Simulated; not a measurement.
Consider the following.

A slab with vacuum along the third vector:

```xyz
17
Lattice="5.9600 0.0000 0.0000 -2.9800 6.6635 0.0000 0.0000 0.0000 27.0000" Properties=species:S:1:pos:R:3 pbc="T T T"
P      0.6332     0.9067     8.4234
In     0.4120     3.5111     9.0666
P      2.0065     6.4271     9.3894
In     2.8639     1.2395    10.0637
P     -1.6226     3.3629    10.7587
In     3.0291     5.4462    11.5740
P      1.6192     0.6791    12.2630
In    -0.0004     2.6650    12.6900
P      1.4653     4.6653    13.5012
In     2.9829     0.0057    14.3099
P      4.6042     1.9885    14.7439
In     3.0291     3.8838    15.4296
P     -1.6224     5.9687    16.2365
In    -0.1124     1.4203    16.9390
P      2.0080     2.8956    17.6091
In     0.4254     5.8216    17.9204
P      3.6090     1.7544    18.5816
```

Set-up: 17 atoms, In8P9, 10.7 Å thick at the start; mesh 5x4x1; 0.025 eV smearing; dipole correction on; all atoms relaxed; no symmetry held; spin-polarised from one start with parallel moments (other orders not tried), no spin-orbit, no U. The starting moment vanished.

Problem. Give the electron affinity (the ionisation potential less the bulk band gap) at the level the program with PBE.

Solution. 4.64 eV

Problem. What is the computed gap of the slab on its k-mesh (PBE)?

Solution. 0.23 eV

Problem. Give the highest filled level below the top vacuum level at the level PBE.

Solution. 4.92 eV

Problem. What ionisation potential (bulk valence edge below the top vacuum level) does PBE give?

Solution. 5.08 eV
